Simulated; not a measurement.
Consider MgS in the rock salt structure (space group Fm-3m, No. 225; a = 5.155 Å). Axes: x, y, z lie along the cube axes.

One thing is altered: uniaxial stress, 3 GPa tension along z; all other stress components relax to zero.

Levels (PAW): PBE-D3(BJ) (420 eV, no SOC); r2SCAN (500 eV, no spin-orbit coupling); HSE06 (420 eV, no spin-orbit coupling).

At the geometry relaxed with PBE-D3(BJ), these levels gave the following band gaps, in shuffled order: (a) 2.70 eV, (b) 3.71 eV, (c) 3.37 eV.

**Question.** Match each gap to its level.

**Answer.** (a) PBE-D3(BJ); (b) HSE06; (c) r2SCAN.

Single points use the geometry relaxed with PBE-D3(BJ). HSE06 gaps are upper bounds (no full band path). Load acts through the strain it causes; cell and atoms are relaxed under it. Beyond what the load breaks, stability against distortions was not tested. The base started in Pnma and relaxed to Fm-3m at this level.
